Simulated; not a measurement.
**Effect of H interstitial (started 1.62 Å from the nearest host atom) on Os**

Base system: a 16-atom supercell of Os in the hcp (Mg type) structure (space group P6_3/mmc, No. 194; a = 2.7383 Å, c = 4.3159 Å) at its relaxed geometry.

Modification: a neutral H interstitial (started 1.62 Å from the nearest host atom), atoms relaxed at fixed cell, starting from a slightly rattled geometry.

The values are results of DFT with r2SCAN, PAW potentials and a 500 eV plane-wave cutoff, no spin-orbit coupling, not measurements. k-mesh 7×7×7 (Γ-centred); smearing 0.05 eV (Fermi–Dirac).

The final site of the added atom is 4 Os at 1.73–1.75 Å (tetrahedral).

In so small a cell the defect repeats every few ångströms: this is an ordered compound, not a dilute defect. All final runs are without spin polarisation. The defect cell is not spin-polarised.
